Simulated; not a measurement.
Base system: VN in the rock salt structure (space group Fm-3m, No. 225; a = 4.118 Å; relaxed with 0.1 eV smearing). Axes: x, y, z lie along the cube axes.

Method: PBE, PAW, 420 eV (spin-orbit coupling left out).

A first run, uniaxial strain ε_xx = +1.66 %, gives secant values C11 ≈ 550 GPa and C12 ≈ 160 GPa from its stress. A second run applies isotropic strain +2.08 %.

Q: What does linear elasticity predict for the bulk modulus −ΔP/(ΔV/V₀) in the second run, and what does the run give?

A: Linear elasticity: (C11 + 2 C12)/3 = 290 GPa. The run gives 260 GPa; any difference comes from nonlinear terms at these strains and numerical noise.

Whether these cells are dynamically stable was not tested. All final runs are without spin polarisation.
